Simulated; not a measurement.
Abridged output:

```
Pseudopotential: C, paw, valence charge 4
Pseudopotential: Mg, paw, valence charge 10
Crystal: 3 atoms, lattice volume = 39.884 Å³
Basis set: ecut = 420 eV, 749 PW (Γ), exchange–correlation on 54×54×54 points (8 copies of the dense FFT grid, shifted against one another)
Bands: 16, of which v1, the nominal top of the filled ones, is band 12 counted from 1 (11 counted from 0)
Symmetry: 48 space group operations
k-points: 56 of 1331
Functional: x = pbesol(κ = 0.804, μ = 0.12345679012345678), c = pbesol(β = 0.046)
SCF iter   1: F=—  HF=-4070.053663 eV  |F-HF|=—  |Δ(HF+E_count)|=         —  Δρ=7.95e-3  dr2=3.90e-2  ethr=1.77e-3  ⟨swp⟩=5.3  Hψ=4452  notcnv=0
SCF iter   2: F=—  HF=-4070.043127 eV  |F-HF|=—  |Δ(HF+E_count)|=   1.05e-2  Δρ=2.12e-3  dr2=2.62e-3  ethr=1.62e-4  ⟨swp⟩=2.0  Hψ=1542  notcnv=0
SCF 1 converged in 6 iterations: F = -4070.042501 eV  dr2 = 1.64e-10
SCF converged after 6 iterations
Free energy (F): -4070.042501 eV
Internal energy: -4070.042493 eV  (E = F + TS)
E sigma→0 (E₀):  -4070.042497 eV
Entropy (-TS):   -0.000008 eV (-0.003 meV/atom)
Fermi energy:    8.078757 eV
--- Forces (eV/Å), atoms counted from 1 ---
  atom   1  C     -0.00000000    -0.00000000    -0.00000000
  atom   2  Mg    -0.00000000     0.00000000     0.00000000
  atom   3  Mg     0.00000000     0.00000000     0.00000000
--- Stress (GPa, compression-positive) ---
        0.005724       0.000000       0.000000
       -0.000000       0.005724      -0.000000
       -0.000000       0.000000       0.005724
  P = ⅓ Tr σ = 0.0057 GPa (0.057 kbar)
```

**Question.** What was computed, and what are the main results?

**Answer.** Mg2C, 3 atoms in the cell, with Kohn–Sham DFT with the PBEsol functional, run with PAW and 420 eV plane waves, no spin-orbit coupling. The last SCF converged to F = -4070.042501 eV, or -1356.6808 eV per atom, at a pressure of 0.01 GPa. The total energy compares only with runs of the same code, potentials and settings.

Whether these cells are dynamically stable was not tested. The cell was made from Mg2Si by this change: Si → C; the result has the antifluorite structure, in which Mg2C has been made by high-pressure synthesis.
